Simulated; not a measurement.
# Step by step: formation energy of TaRh3 (Cu3Au type, Pm-3m) from the elements

This concerns the formation energy of TaRh3 (Cu3Au type, Pm-3m) from the elements. Reaction: Ta (bcc) + 3 Rh (fcc) → TaRh3 (Cu3Au type). The sign is products less reactants. The value is per atom of the solid.

TaRh3 (Cu3Au type, Pm-3m), 4 atoms in the cell; spin state with PBE: run without spin. Conventional cell: a = b = c = 3.8923 Å, α = β = γ = 90.00°.

Setting: static, neutral cells (PAW) whose structures rest at the PBE level. The program runs with its PAW set soft_1. Other levels take these structures. The lattices are those relaxed with PBE, so at other levels the solids can be strained, which adds to the spread. A dispersion term (D3(BJ), or D4 for r2SCAN) was computed beside these levels and is taken off wherever the name lacks it. Space groups of crystals are read within 0.01 Å. Spin-orbit coupling is left out.

Total energies of the cells in eV, at zero smearing width. They compare only within one column; the weights balance every element.

| cell | atoms | weight | PBE | RPBE |
|---|---|---|---|---|
| TaRh3 (Cu3Au type) | 4 | +1 | -29144.49375 | -29179.49027 |
| Ta (bcc) | 1 | −1 | -9933.23296 | -9945.81739 |
| Rh (fcc) | 1 | −3 | -6402.93584 | -6410.41713 |

PBE: (-29144.49375) − (-9933.23296) − 3 × (-6402.93584) = -2.453 eV; dividing by 4 atoms gives -0.61 eV/atom.

RPBE: (-29179.49027) − (-9945.81739) − 3 × (-6410.41713) = -2.421 eV; dividing by 4 atoms gives -0.61 eV/atom.

What follows from the PBE value: A formula unit of TaRh3 has 4 atoms, so it forms with -0.6133 × 4 = -2.453 eV, or -236.7 kJ/mol at 96.485 kJ/mol per eV.
